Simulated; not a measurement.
Band offsets of BaZrO3 less SrZrO3 at a (001) junction, both in the cubic perovskite type (SrZrO3 held in this type, which need not be the stable form; untilted and non-polar, as the cell's symmetry holds it, where a distortion can lie lower) on the lattice of SrZrO3, plain interfaces, from a 4/4 superlattice relaxed at PBE. Every level ran on that geometry; hybrids on coarser meshes.

Methods: PBE (plane waves to 420 eV, PAW); HSE06 (plane waves to 420 eV, PAW). Geometries and values that name no level are of the first. Scalar-relativistic, without spin–orbit coupling; PBE gaps are too small against experiment. Its k-point mesh 6×6×1, Fermi–Dirac width 0.01 eV. HSE06 ran on meshes of its own (5×5×5, 4×4×1); its edges and gaps are taken over the mesh and over extra points off it, mostly where PBE has its edges.

```csv
level,valence offset (eV),conduction offset (eV),alignment
PBE,-0.13,–,–
"HSE06 edges, PBE line-up",?,?,?
HSE06,?,?,–
```

Problem. Some entries are withheld; supply them.

Solution. 
- HSE06 edges, PBE line-up, valence offset (eV): -0.14
- HSE06 edges, PBE line-up, conduction offset (eV): -0.31
- HSE06 edges, PBE line-up, alignment: type II
- HSE06, valence offset (eV): -0.17
- HSE06, conduction offset (eV): -0.34

Against the last row, PBE's valence offset differs by +0.04 eV (PBE less that row).
